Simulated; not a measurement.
**VPbO3 with two functionals**

The parent structure is VPbO$_{3}$ (space group P4mm, No. 99; a = 3.7982 Å, c = 5.0273 Å; ferromagnetic).

(Cell as relaxed with PBE.)

Levels (PAW, earlier PAW set): PBE (420 eV, no spin-orbit coupling); PBEsol (420 eV, no spin-orbit coupling).

Each level relaxes its own structure.

| quantity | PBE | PBEsol |
|---|---|---|
| volume per atom | 14.51 Å³ | (withheld) |
| lattice parameter a | 3.798 Å | (withheld) |
| lattice parameter c | 5.027 Å | (withheld) |
| band gap | zero | (withheld) |
| magnetic state | ferromagnetic | (withheld) |
| largest site moment | 0.68 μB | (withheld) |

**Question.** Predict the PBEsol column.

**Answer.** 
- volume per atom, PBEsol: 13.32 Å³
- lattice parameter a, PBEsol: 3.752 Å
- lattice parameter c, PBEsol: 4.733 Å
- band gap, PBEsol: zero
- magnetic state, PBEsol: ferromagnetic
- largest site moment, PBEsol: 0.67 μB

PBE's volume per atom lies 1.182 Å³ above PBEsol's (8.9 %); PBE's lattice parameter a lies 0.046 Å above PBEsol's (1.2 %); PBE's lattice parameter c lies 0.2947 Å above PBEsol's (6.2 %); the two agree on the band gap and magnetic state. Neither level is exact; PBEsol is the comparison here, not a measurement.

The magnetic state is the one reached from the starting moments; the real material's order can differ, and small cells can't hold many antiferromagnetic ones. Stability against distortions was not tested. No Hubbard U is applied, and correlation can decide whether such a compound is a metal.
